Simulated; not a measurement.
For WCl6 (R-3, No. 148), PBE-D3(BJ) (plane waves, PAW) gives:

| Item | Value |
|---|---|
| lattice constant a | 6.125 Å |
| lattice parameter c | 16.770 Å |

Q: What does r²SCAN+rVV10 (PAW) give for the same quantities?

A: 
- lattice constant a: 6.056 Å (decreases by 1.1 %)
- lattice parameter c: 16.628 Å (shrinks by 0.8 %)

Changes are worked out from the printed values.

Unless a cell is named, each level is at its own relaxed cell (PBE-D3(BJ) 25.94, r²SCAN+rVV10 25.15 Å³/atom).

Levels without +SOC leave out spin–orbit coupling, which shifts energies and cells of such heavy elements.

The program's density-functional and Hartree–Fock values are scalar-relativistic unless marked +SOC, with PAW data made under PBE.
